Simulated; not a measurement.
# A computed series for CsSnI3: response to strain

Start from CsSnI3 in the cubic perovskite structure (space group Pm-3m, No. 221; a = 6.1305 Å).

Strains are applied to the cell and any free atomic positions relax.

Computed with PBEsol/PAW, spin-orbit coupling left out.

```tsv
isotropic strain (%)	band gap (eV)
0	0.10
0.6	0.18
1.2	0.26
1.8	0.34
2.4	?
3	0.49
```

### Question
Fit E_g = E₀ + Dε (ε in %) to the rows shown and predict the withheld row.

### Answer
Least squares on the printed values gives E₀ = 0.10 eV, D = 130 meV per % of strain (largest residual 0.00 eV); this predicts 0.41 eV, and the run gives 0.42 eV, in agreement.

Spin-orbit coupling, missing from the scalar runs, can matter with I. No phonon test of stability was made. Many cubic perovskites are stable only at high temperature; tilts and polar distortions were not tested. A zero or small gap of CsSnI3 can be the functional's error rather than a property of the material.
